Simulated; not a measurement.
Consider a (110) superlattice of 15 layers of InP and 3 of MgSe (both in the zinc blende type), in-plane lattice that of InP; the cell holds In15P15Mg3Se3 (MgSe held in this type, which need not be the stable form).

Computed with PBE (plane waves to 420 eV, PAW). Spin–orbit coupling is left out; PBE gaps are too small against experiment. Its k-point mesh 6×4×1, Fermi–Dirac width 0.01 eV.

Q: Predict its period and gap.

A: The period comes out as 38.06 Å and the in-plane lattice vector is 4.215 Å. The strain of bulk MgSe held on this lattice, in plane and along the normal is -0.58 and -0.66 %, then +0.57 %. The PBE gap of the superlattice over the mesh and listed points off it is 0.57 eV.
